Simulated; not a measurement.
The reference is ZrS2 in the CdI2 type structure (space group P-3m1, No. 164; layered, stacked along the Cartesian z axis).

```
ZrS2
1.0
    3.57808     0.00000     0.00000
   -1.78904     3.09871     0.00000
    0.00000     0.00000     5.54013
Zr S
1 2
Cartesian
  0.00000   0.00000   0.00000
  0.00000   2.06581   1.46666
  1.78904   1.03290   4.07347
```

Cartesian axes are those of the cell as printed.

Level of theory: DFT with PBEsol-D3(BJ), PAW potentials and a 420 eV plane-wave cutoff, scalar-relativistic without spin-orbit coupling.

Perturbation: uniaxial strain ε_zz = −1.50 %, all other strain components held at zero, atoms relaxed at fixed cell.

### Question
Predict the stress tensor and what it implies for the stiffness.

### Answer
Stress of the strained cell less that of the base (GPa, compression positive):
```
   0.25    0.00    0.00
   0.00    0.25    0.00
   0.00    0.00    1.22
```

Then −Δσ_ii/ε with ε = -0.0150 gives secant stiffness values (nonlinear terms included at this strain): C33 ≈ 81 GPa.

No phonon test of stability was made.
